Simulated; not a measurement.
System: interstitial Zn in silicon (charge state +2). Computed with PBE, PAW (plane waves to 420 eV).

Settings: 64 host sites, the relaxed PBE lattice, a 2×2×2 k-point mesh shifted by half a step, smearing 0.01 eV, spin-restricted, no image-charge correction. No zero-point or tunnelling terms. The charge state is imposed; whether it is stable for some Fermi level was not computed. Sites that were not tried may lie lower.

Barriers: single points on a 3×3×3 k-point mesh shifted by half a step at the bands' geometries.

Relaxed starting cell (atoms counted from 1):

```
CELL_PARAMETERS angstrom
     10.94000     0.00000     0.00000
      0.00000    10.94000     0.00000
      0.00000     0.00000    10.94000
ATOMIC_POSITIONS crystal
  Si 0.00010 0.00010 0.25387
  Si 0.00013 0.00018 0.74647
  Si 0.00014 0.50013 0.24993
  Si 0.00013 0.50015 0.75038
  Si 0.50014 0.00013 0.24993
  Si 0.50013 0.00015 0.75040
  Si 0.50012 0.50014 0.25079
  Si 0.50014 0.50015 0.74947
  Si 0.12659 0.37568 0.12660
  Si 0.12424 0.37646 0.62384
  Si 0.13071 0.86949 0.13079
  Si 0.12659 0.87370 0.62465
  Si 0.62384 0.37640 0.12424
  Si 0.62483 0.37546 0.62482
  Si 0.62457 0.87368 0.12659
  Si 0.62382 0.87602 0.62388
  Si 0.00019 0.25384 0.00012
  Si 0.00015 0.24992 0.50014
  Si 0.00007 0.74642 0.00017
  Si 0.00013 0.75036 0.50018
  Si 0.50012 0.24991 0.00012
  Si 0.50016 0.25080 0.50012
  Si 0.50011 0.75036 0.00013
  Si 0.50011 0.74946 0.50013
  Si 0.12656 0.12657 0.37568
  Si 0.13087 0.13090 0.86942
  Si 0.12422 0.62393 0.37639
  Si 0.12656 0.62462 0.87370
  Si 0.62390 0.12425 0.37638
  Si 0.62461 0.12658 0.87372
  Si 0.62483 0.62484 0.37542
  Si 0.62386 0.62389 0.87602
  Si 0.25381 0.00019 0.00011
  Si 0.24989 0.00015 0.50016
  Si 0.24988 0.50014 0.00013
  Si 0.25078 0.50016 0.50009
  Si 0.74645 0.00012 0.00015
  Si 0.75034 0.00013 0.50017
  Si 0.75033 0.50012 0.00011
  Si 0.74947 0.50013 0.50012
  Si 0.37545 0.37544 0.37545
  Si 0.37641 0.37645 0.87602
  Si 0.37638 0.87604 0.37643
  Si 0.37563 0.87368 0.87369
  Si 0.87602 0.37639 0.37641
  Si 0.87369 0.37566 0.87369
  Si 0.87367 0.87366 0.37574
  Si 0.86947 0.86947 0.86953
  Si 0.25080 0.25084 0.25086
  Si 0.25558 0.25560 0.74466
  Si 0.25552 0.74478 0.25548
  Si 0.25082 0.74941 0.74944
  Si 0.74481 0.25549 0.25545
  Si 0.74941 0.25084 0.74946
  Si 0.74943 0.74947 0.25083
  Si 0.74478 0.74477 0.74474
  Si 0.37566 0.12661 0.12662
  Si 0.37645 0.12426 0.62383
  Si 0.37640 0.62385 0.12424
  Si 0.37543 0.62480 0.62481
  Si 0.86954 0.13073 0.13077
  Si 0.87366 0.12663 0.62462
  Si 0.87364 0.62455 0.12662
  Si 0.87600 0.62382 0.62386
  Zn 0.00027 0.00021 0.00001
```
Cell charge +2.

End state 1 differs by these moves (Å; atoms that move under 0.08 Å are left out):

| atom | element | Δx | Δy | Δz |
|---|---|---|---|---|
| 2 | Si | -0.07 | 0.06 | -0.02 |
| 11 | Si | -0.06 | 0.07 | -0.02 |
| 19 | Si | -0.07 | -0.02 | 0.06 |
| 26 | Si | -0.07 | -0.02 | 0.07 |
| 33 | Si | 0.02 | 0.07 | 0.07 |
| 48 | Si | 0.02 | 0.07 | 0.06 |
| 50 | Si | -0.05 | -0.05 | 0.05 |
| 51 | Si | -0.05 | 0.05 | -0.05 |
| 52 | Si | 0.05 | -0.05 | -0.05 |
| 53 | Si | 0.05 | -0.05 | -0.05 |
| 56 | Si | 0.05 | 0.05 | 0.05 |
| 57 | Si | 0.05 | 0.05 | 0.05 |
| 60 | Si | 0.05 | -0.05 | -0.05 |
| 61 | Si | 0.05 | -0.05 | -0.05 |
| 62 | Si | -0.05 | 0.05 | -0.05 |
| 63 | Si | -0.05 | -0.05 | 0.05 |
| 65 | Zn | 1.36 | -1.36 | -1.36 |

Task: Give the forward and backward barriers to end state 1 at the level PBE, PAW.

Result: forward 0.36 eV, backward 0.36 eV; at the saddle point atom 65 has neighbours 4 Si at 2.42, 2 Si at 2.43 Å. The saddle point's order was not checked, and it lies on a symmetry element of the cell, where a band can be held.
